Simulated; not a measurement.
Pair distribution function (B-N) of BN (wurtzite; a metastable form), cell B96N96, started from the crystal, held near 10 GPa [in the run: it stayed crystalline; mean temperature 302 K (target 300 K); density 3.52 g/cm³; Γ point only, which a denser mesh shifts by -0.1 GPa in pressure and 0.01 eV/Å in forces], from MD at 302 K. Calculation: PBE (plane waves, PAW). Volume per atom 5.85 Å³, mean pressure 10.0 GPa.

```
r (Å) | g(r)
     0.90 |  0.00
     0.94 |  0.00
     0.98 |  0.00
     1.02 |  0.00
     1.06 |  0.00
     1.10 |  0.00
     1.14 |  0.00
     1.18 |  0.00
     1.22 |  0.00
     1.26 |  0.00
     1.30 |  0.00
     1.34 |  0.00
     1.38 |  0.00
     1.42 |  0.01
     1.46 | # 0.36
     1.50 | ########## 4.70
     1.54 | ############################## 14.6
     1.58 | ############################ 13.6
     1.62 | ######### 4.40
     1.66 | # 0.60
     1.70 |  0.03
     1.74 |  0.00
     1.78 |  0.00
     1.82 |  0.00
     1.86 |  0.00
     1.90 |  0.00
     1.94 |  0.00
     1.98 |  0.00
     2.02 |  0.00
     2.06 |  0.00
     2.10 |  0.00
     2.14 |  0.00
     2.18 |  0.00
     2.22 |  0.00
     2.26 |  0.00
     2.30 |  0.00
     2.34 |  0.00
     2.38 |  0.00
     2.42 |  0.00
     2.46 |  0.00
     2.50 |  0.04
     2.54 | # 0.25
     2.58 | ## 0.77
     2.62 | ## 1.10
     2.66 | ## 0.85
     2.70 | # 0.32
     2.74 |  0.05
     2.78 |  0.01
     2.82 |  0.03
     2.86 | # 0.27
     2.90 | #### 1.76
     2.94 | ########### 5.42
     2.98 | ################# 8.07
     3.02 | ############ 5.75
     3.06 | #### 1.92
     3.10 | # 0.32
     3.14 |  0.02
     3.18 |  0.00
     3.22 |  0.00
     3.26 |  0.00
     3.30 |  0.00
     3.34 |  0.00
     3.38 |  0.00
     3.42 |  0.00
     3.46 |  0.00
     3.50 |  0.02
     3.54 |  0.22
     3.58 | ## 1.17
     3.62 | ###### 2.92
     3.66 | ####### 3.52
     3.70 | #### 2.00
     3.74 | # 0.56
     3.78 |  0.13
     3.82 | # 0.47
     3.86 | #### 1.96
     3.90 | ######## 3.94
     3.94 | ######## 4.07
     3.98 | ##### 2.27
     4.02 | # 0.71
     4.06 |  0.12
     4.10 |  0.01
     4.14 |  0.00
     4.18 |  0.00
     4.22 |  0.00
     4.26 |  0.00
     4.30 |  0.00
     4.34 |  0.00
```

From the above, determine where the first shell ends and the number of neighbours in it.

g is nil from 1.8 to 2.4 Å, so any cut there serves; 4.0 N round each B and 4.0 B round each N in the shell, from n = 4πρ∫r²g(r)dr.
